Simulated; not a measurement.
Cubic perovskite CsPbBr3 (cubic high-temperature phase) was calculated with LDA (PAW).

The input as run:

Input:
```yaml
crystal:
  lattice:
    - [5.7700385667, 0.0, 0.0]
    - [0.0, 5.7700385667, 0.0]
    - [0.0, 0.0, 5.7700385667]
  atoms:
    - { symbol: Cs, position: [0.0, 0.0, 0.0] }
    - { symbol: Pb, position: [0.5, 0.5, 0.5] }
    - { symbol: Br, position: [0.5, 0.0, 0.5] }
    - { symbol: Br, position: [0.0, 0.5, 0.5] }
    - { symbol: Br, position: [0.5, 0.5, 0.0] }
basis:
  ecutwfc: 520
  ecutrho_ratio: 4
  xc_grid: 2
kpoints:
  mp_grid: { grid: [6, 6, 6] }
hamiltonian:
  xc: lda
  dispersion: none
  pseudopotentials: { kind: paw }
scf:
  occupations: { method: fermi_dirac, width: 0.01 }
  convergence: { dr2_threshold: 0.0000000005 }
output:
  forces: true
  stress: true
  eigenvalues: true
```

Output (set-up and result lines):

```
Crystal: 5 atoms, lattice volume = 192.104 Å³
Basis set: ecut = 520 eV, 5185 PW (Γ), exchange–correlation on 90×90×90 points (8 copies of the dense FFT grid, shifted against one another)
Bands: 27, of which v1, the nominal top of the filled ones, is band 22 counted from 1 (21 counted from 0)
Symmetry: 48 space group operations
Space group: Pm-3m (ITA 221), of the structure as read, at distance tolerance 5.8e-5 Å
k-points: 20 of 216
Functional: x = slater, c = lda
SCF iter   1: F=—  HF=-25194.963591 eV  |F-HF|=—  |Δ(HF+E_count)|=         —  Δρ=3.83e-3  dr2=1.92e-2
SCF iter   2: F=—  HF=-25194.959583 eV  |F-HF|=—  |Δ(HF+E_count)|=   4.01e-3  Δρ=2.00e-3  dr2=5.46e-3
  ...
SCF iter   7: F=—  HF=-25194.958345 eV  |F-HF|=—  |Δ(HF+E_count)|=  5.78e-10  Δρ=7.94e-7  dr2=2.34e-9
SCF iter   8: F=-25194.958345 eV  HF=-25194.958345 eV  |F-HF|=1.09e-11  |Δ(HF+E_count)|=  3.42e-10  Δρ=1.55e-7  dr2=6.05e-11
SCF 1 converged in 8 iterations: F = -25194.958345 eV  dr2 = 6.05e-11
SCF converged after 8 iterations
Free energy (F): -25194.958345 eV
Internal energy: -25194.958345 eV  (E = F + TS)
E sigma→0 (E₀):  -25194.958345 eV
Fermi energy:    4.808997 eV
--- Forces (eV/Å), atoms counted from 1 ---
  atom   1  Cs    -0.00000000    -0.00000000    -0.00000000
  atom   2  Pb     0.00000000    -0.00000000     0.00000000
  atom   3  Br    -0.00000000    -0.00000000    -0.00000000
  atom   4  Br     0.00000000     0.00000000    -0.00000000
  atom   5  Br     0.00000000    -0.00000000    -0.00000000
--- Stress (GPa, compression-positive) ---
        0.002707       0.000000       0.000000
       -0.000000       0.002707       0.000000
        0.000000       0.000000       0.002707
  P = ⅓ Tr σ = 0.0027 GPa (0.027 kbar)
```

The PAW data were made under PBE.

Note: the relaxation could not lower the start's symmetry, so the cell can be a saddle point above a distorted one.
